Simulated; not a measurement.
The parent structure is CdSe in the wurtzite structure (space group P6_3mc, No. 186; a = 4.383 Å, c = 7.154 Å). Axes: x lies along a and z along c of the hexagonal cell.

Structures relaxed with PBE (PAW, without spin-orbit coupling).

Base:

Simulated powder pattern, Cu Kα1, λ = 1.54056 Å (kinematic, ideal powder, no thermal factors, no anomalous dispersion; the 8 strongest lines at most, above 2 %, up to 2θ = 90°):

| 2θ (°) | I/Imax (%) | hkl |
|---|---|---|
| 23.42 | 100 | (100) |
| 24.87 | 60 | (002) |
| 26.56 | 75 | (101) |
| 34.42 | 38 | (102) |
| 41.16 | 89 | (110) |
| 44.85 | 88 | (103) |
| 48.69 | 56 | (112) |
| 77.60 | 34 | (213) |

One thing is altered: tensor shear ε_xz = +1.67 % (engineering shear γ = 0.0334), atoms relaxed at fixed cell.

After the change:

Simulated powder pattern, Cu Kα1, λ = 1.54056 Å (kinematic, ideal powder, no thermal factors, no anomalous dispersion; the 8 strongest lines at most, above 2 %, up to 2θ = 90°):

| 2θ (°) | I/Imax (%) | hkl |
|---|---|---|
| 23.42 | 100 | (010) |
| 24.88 | 60 | (002) |
| 26.56 | 25 | (011) |
| 26.89 | 26 | (1 0 -1) |
| 41.17 | 88 | (110) |
| 44.25 | 30 | (103) |
| 44.86 | 29 | (013) |
| 45.48 | 29 | (1 0 -3) |

The indices refer to the base's conventional cell; one index is shown for lines that coincide. The space group is now Cc (No. 9).

The cells carry an imposed strain or load. Whether these cells are dynamically stable was not tested.
